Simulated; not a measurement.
# CaS, response to strain

The reference is CaS in the rock salt structure (space group Fm-3m, No. 225; a = 5.633 Å). Axes: x, y, z lie along the cube axes.

Strains are applied to the cell and any free atomic positions relax; under biaxial strain the out-of-plane vector relaxes too.

Level of theory: PBEsol (PAW; 420 eV plane waves; no spin-orbit coupling).

Candidates:
(a) biaxial strain −0.42 %, plane normal [111], relaxed out of plane
(b) biaxial strain −1.67 %, plane normal [111], relaxed out of plane
(c) biaxial strain +0.42 %, plane normal [111], relaxed out of plane
(d) biaxial strain +0.83 %, plane normal [111], relaxed out of plane
(e) biaxial strain +2.50 %, plane normal [111], relaxed out of plane

### Question
Order them by out-of-plane strain, lowest first.

### Answer
(e) biaxial strain +2.50 %, plane normal [111], relaxed out of plane (-1.85 %), (d) biaxial strain +0.83 %, plane normal [111], relaxed out of plane (-0.61 %), (c) biaxial strain +0.42 %, plane normal [111], relaxed out of plane (-0.31 %), (a) biaxial strain −0.42 %, plane normal [111], relaxed out of plane (+0.30 %), (b) biaxial strain −1.67 %, plane normal [111], relaxed out of plane (+1.21 %)

No phonon test of stability was made.
